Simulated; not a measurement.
Levels about the gap of amorphous Al32O48 (80 atoms in a cell of 948 Å³, 2.86 g/cm³; zone centre alone, so wide bands show as single levels with stretches between that a denser mesh fills), at the geometry that PBE relaxed, where it gives 0.0 GPa on a denser mesh. The participation number counts the atoms over which a state spreads; weights are charges in smoothed Voronoi cells. The levels come from a single point, so bond lengths are those of that geometry. Method of the levels: PBE, scalar-relativistic without spin-orbit coupling. Sampling: the zone centre alone; Fermi-Dirac width 0.02 eV; no spin polarisation. At PBE the levels at the filled edge of the gap are localised (band-tail or defect states), and the nearest spread-out levels lie 4.3 eV apart at the zone centre.

It comes from a melt-quench run on a machine-learned potential (CHGNet), relaxed afterwards by DFT. O atoms were pushed apart under 1.9 Å during the dynamics, to hinder bonds among them. The hot cell started wider than the set density and was brought back towards it in steps. It is the lowest in DFT energy of 2 quenches. It is a model cell: composition and starting density were chosen by hand, and all elements were melted together. No dispersion term was used. Its density started from a set value of 2.79 and ended at 2.86 g/cm³. The simulated quench (nominally 83 K/ps over its main leg) is rapid and tends to freeze in more defects than a deposited or slowly cooled glass has. One small periodic cell is one sample of the glass; other quenches scatter about these values. Volume and shape were free in the relaxation.

```tsv
E - E(highest filled), eV	filling	participation number	largest on	weight O	weight Al
-0.55	filled	14.3	O, 2 neighbours	0.95	0.05
-0.51	filled	6.5	O, 2 neighbours	0.95	0.05
-0.43	filled	7.6	O, 2 neighbours	0.95	0.05
-0.39	filled	11.4	O, 2 neighbours	0.95	0.05
-0.25	filled	8.1	O, 2 neighbours	0.95	0.05
-0.14	filled	2.8	O, 2 neighbours	0.95	0.05
0.00	filled	3.1	O, 2 neighbours	0.95	0.05
3.52	empty	74.3	O, 3 neighbours	0.61	0.39
5.63	empty	38.3	Al, 4 neighbours	0.63	0.37
5.67	empty	45.8	Al, 4 neighbours	0.63	0.37
5.68	empty	39.5	Al, 4 neighbours	0.63	0.37
5.89	empty	43.4	Al, 4 neighbours	0.64	0.36
5.95	empty	49.8	O, 3 neighbours	0.65	0.35
6.16	empty	58.0	O, 3 neighbours	0.66	0.34
```

Most localised among these is the filled level at -0.14 eV, on a O atom, which has 2 neighbours (Al 1.71 Å, Al 1.73 Å).
